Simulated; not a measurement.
We look at the formation energy of V_Cu in Cu (fcc, Fm-3m). Reaction: 31 Cu (fcc) → cell A.

A: a supercell of 32 sites of Cu (fcc, Fm-3m) with one empty Cu site amid 12 Cu; spin state with PBE: run without spin.

Method: PAW, neutral cells at 0 K with nuclei at rest, on structures from PBE. The program runs with its default PAW set. Other levels take these structures. All levels use the lattice relaxed with PBE. LDA, PBEsol and r2SCAN prefer a smaller one, so their copper is stretched here, which raises the vacancy energy; RPBE prefers a larger one, so its copper is squeezed, which lowers it. Much of the spread can come from this strain, and each functional on its own lattice would give other values. Larger cells are relaxed from a start prepared with the learned potential CHGNet, on a coarser mesh till forces fall under 0.03 eV/Å, which some starts already meet. A dispersion term (D3(BJ), or D4 for r2SCAN) was computed beside these levels and is taken off wherever the name lacks it. Mesh and cell size may move defect energies by 0.1 eV or more. Cell A has symmetry Pm-3m and got no random move, so less symmetric positions, which may lie lower, weren't tried.

Measured vacancy formation enthalpy: 1.35 eV (midpoint of the printed range; sources disagree; as tabulated in arXiv:mtrl-th/9602003). It comes from high temperatures and an isolated vacancy, so it sets the scale and ranks no level.

Question: What do the levels (PBE, LDA, PBEsol, RPBE, r2SCAN) give beside the measured value?

Answer: 
| Functional | computed (eV) | computed less measured |
|---|---|---|
| PBE | 1.12 | -0.23 |
| LDA | 1.66 | 0.31 |
| PBEsol | 1.50 | 0.15 |
| RPBE | 0.93 | -0.42 |
| r2SCAN | 1.36 | 0.01 |

The levels span 0.73 eV, from RPBE (0.93) to LDA (1.66).
